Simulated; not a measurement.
Given:

End structure of a constructed model of the (110) surface of bcc Fe, ferromagnetic, a layer of Cr in place of the second plane (bottom of the slab: a bare face, its two planes held):

```xyz
6
Lattice="2.4515 0.0000 0.0000 -0.8172 2.3113 0.0000 0.0000 0.0000 26.5000" Properties=species:S:1:pos:R:3 pbc="T T T"
Fe     0.8172     1.1556     8.2040
Fe     0.0000     0.0000    10.2056
Fe     0.8172     1.1556    12.2360
Fe     0.0000     0.0000    14.2458
Cr     0.8172     1.1556    16.2524
Fe     0.0000     0.0000    18.2011
```

Slab: 6 atoms, 10.1 Å thick at the start (thin: gaps and levels are the slab's own); k 16x16x1, smearing 0.1 eV, dipole-corrected; 2 atoms held, the rest relaxed; held to the start's symmetry, so lower structures may exist; spin-polarised, ending with about 11.0 μB a cell; orders that need a larger cell were not tried, no spin-orbit, no U. It is one candidate, not shown to be the stable structure of the face.

Question: Predict the work function of the top face from PBE.

Answer: 4.69 eV
